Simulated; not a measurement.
A working input for AlN (P6_3mc, 4 atoms in the cell) (DFT, LDA (PW92), plane waves, PAW files made with PBE):

Input:
```yaml
# AlN
crystal:
  lattice:
    - [3.07696800, 0.00000000, 0.00000000]
    - [-1.53848400, 2.66473200, 0.00000000]
    - [0.00000000, 0.00000000, 4.93418000]
  atoms:
    - { symbol: Al, position_ang: [1.53848554, 0.88824311, 2.46358673] }
    - { symbol: Al, position_ang: [-0.00000154, 1.77648889, 4.93067673] }
    - { symbol: N, position_ang: [1.53848554, 0.88824311, 4.34558167] }
    - { symbol: N, position_ang: [-0.00000154, 1.77648889, 1.87849167] }
basis:
  ecutwfc: 420.0 eV
kpoints:
  mp_grid:
    grid: [12, 12, 7]
hamiltonian:
  xc: lda
  pseudopotentials:
    paw: { folder: ./paw }
    kind: paw
scf:
  occupations:
    method: fixed
output:
  forces: true
  eigenvalues: true
  stress: true
```

The run converged in 6 iterations: free energy E − TS (on the zero of these files) -1779.7102 eV; top of the valence band (on the code's own zero) 7.18 eV; gap on the k-point mesh 4.51 eV; pressure 2.04 GPa; largest force (vector length) 0.016 eV/Å. Each of these slips is then made, one at a time:

(1)
```diff
+total_charge: 2.0
```

(2)
```diff
+    shift: [1, 1, 1]
```

(3)
```diff
-    - { symbol: Al, position_ang: [1.53848554, 0.88824311, 2.46358673] }
+    - { symbol: Al, pos_ang: [1.53848554, 0.88824311, 2.46358673] }
```

### Question
Predict the outcome of each change.

### Answer

(1) An unintended net charge. The run converged in 8 iterations without an error; against the sound input the pressure goes from 2.04 to 60.54 GPa, the largest force goes from 0.016 to 0.435 eV/Å and no gap remains on the mesh, against 4.51 eV before. The fixed occupations keep the seven lowest bands full at every k-point, although at convergence they still overlap the next band by 1.90 eV, so this is not the ground state of the charged cell, and the pressure and forces belong to that forced filling. The full log also holds (shortened here): “WARN: iter 1: σ=0 fill of 7 bands saw a band overlap (occupied 1.9658 eV > unoccupied 0.8547 eV) — on an unconverged iterate often a transient of an (band_overlap_at_count)”.

(2) A mesh shift typed as a flag of 1. The program stopped before any SCF iteration.
```
Error: invalid value for `kpoints.mp_grid.shift`: each number counts steps of the mesh from Γ, half a step is 0.5 and a whole step moves no point: type 0.5 for a flag of 1, and leave whole steps out of any other number: each must be finite and in (-1, 1); got [1, 1, 1]
```

(3) A keyword that the program does not know. The program stopped before any SCF iteration.
```
Error: YAML parse error: error: line 8 column 21: unknown field `pos_ang`, expected one of symbol, position, position_ang, spin, spin_axis, wyckoff
  --> <input>:8:21
   |
 6 |     - [0.00000000, 0.00000000, 4.93418000]
 7 |   atoms:
 8 |     - { symbol: Al, pos_ang: [1.53848554, 0.88824311, 2.46358673] }
   |                     ^ unknown field `p [...]
```

The starting cell comes from a database of computed structures (which also holds hypothetical and non-ambient phases and stackings), without a prior relaxation at this level. Its lattice was rescaled by a random factor within 2.5 % of one. The program's pressure includes its estimate of the finite-basis (Pulay) stress.

Left out of this page: 4 runs of the series outside the window shown, repeating another row's setting, or not comparable.
